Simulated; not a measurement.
As on the Ga site (As_Ga) (wurtzite GaN host)

All values below come from PBE, PAW (plane waves to 420 eV). Cell: 96 sites, 3×2×2 repeats of a cell of 8 atoms; final energies on a 2×2×2 shifted mesh. Site at the start: the Ga site. Energies of charged states are corrected for periodic images (point charge plus alignment at distant sites). Dielectric constants: PBE linear response of the host. Host gap at this level: 1.71 eV. A cell of this size leaves errors of a few tenths of an eV. The semilocal functional narrows the gap, so deep levels can fall outside it. Spin–orbit coupling is left out. Each state is the lowest found from its start.

Formation energies E_f are given with the Fermi level at the valence-band maximum. Chemical conditions: Ga-rich (Δμ(Ga) = 0.00 eV, Δμ(As) = -0.70 eV, bounded by zinc-blende GaAs; only phases computed here count, gases as isolated molecules at 0 K). Reference phases: As: rhombohedral As, Ga: alpha gallium.

Charges with a result: +2, +1, 0, −1. Others weren't obtained, and one of them could lie lower, also by skipping a charge.

```tsv
charge	moment (μB)	largest move off a lattice site (Å)	image correction with alignment (eV)	E_f, Ga-rich (eV)
+2	not spin-polarised	0.12	0.79	1.15
+1*	1.0	0.05	–	–
0*	not spin-polarised	0.20	–	–
−1*	quenched	0.29	–	–
```

* At charges +1, 0 and −1 electrons lie above the host's conduction-band edge at this level. Such a state can be shallow, or a deep level of the defect that PBE's narrowed gap leaves inside the conduction band. This cell doesn't tell which, and gives it no level.

Starting moments that weren't kept: charge −1 began with 1 μB and ended with 0.0.

Flagged in the runs: a host whose relaxation on this sampling wasn't shown to rest, a strain field that reaches the edge of the cell.
